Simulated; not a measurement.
**TiN: response to strain and stress**

The parent structure is TiN in the rock salt structure (space group Fm-3m, No. 225; a = 4.248 Å; relaxed with 0.1 eV smearing). Axes: x, y, z lie along the cube axes.

Strains are applied to the cell and any free atomic positions relax; under biaxial strain the out-of-plane vector relaxes too; under stress the whole cell relaxes.

Level of theory: PBE, spin-orbit coupling left out.

Candidates:
(a) uniaxial stress, 2 GPa compression along x
(b) biaxial strain +3.32 %, plane normal [110], relaxed out of plane
(c) isotropic strain +2.94 %
(d) biaxial strain +0.93 %, plane normal [001], relaxed out of plane

Notes on the quantities. energy relative to the base: free energy F.

Problem. Order them by energy relative to the base, highest first.

Solution. (c) isotropic strain +2.94 % (+58 meV/atom), (b) biaxial strain +3.32 %, plane normal [110], relaxed out of plane (+35 meV/atom), (d) biaxial strain +0.93 %, plane normal [001], relaxed out of plane (+3.2 meV/atom), (a) uniaxial stress, 2 GPa compression along x (+0.2 meV/atom)

A biaxial case was relaxed in a doubled cell and then solved in the primitive one. Stability under load was not tested beyond the relaxation. The base started in Pnma and relaxed to Fm-3m at this level. All final runs are without spin polarisation. An odd electron count without spin: TiN.
